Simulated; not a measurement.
The parent structure is Ti (space group P6/mmm, No. 191; a = 4.581 Å, c = 2.832 Å; a cell from a computed database, its experimental status unchecked; relaxed with 0.1 eV smearing). Axes: x lies along a and z along c of the hexagonal cell.

Calculations: plane-wave PAW DFT at the PBE level (unnamed code 420 eV), no spin-orbit coupling, earlier PAW set.

Now apply this change: the cell is stretched by 2.79 % along y with no lateral relaxation; the atoms relax in the strained cell.

Problem. Predict the stress tensor and what it implies for the stiffness.

Solution. Stress of the strained cell less that of the base (GPa, compression positive):
```
   -2.2     0.0     0.0
    0.0    -5.0     0.0
    0.0     0.0    -1.3
```

Then −Δσ_ii/ε with ε = 0.0279 gives secant stiffness values (nonlinear terms included at this strain): C22 ≈ 179 GPa, C12 ≈ 78 GPa and C23 ≈ 48 GPa.

As a check, the harmonic strain energy −½ V₀ Δσ:ε is 7.5 meV/atom; the computed energy rise is 7.7 meV/atom.

Stability against distortions was not tested. The final runs are not spin-polarised. This is not the structure that Ti has at room temperature and ambient pressure.
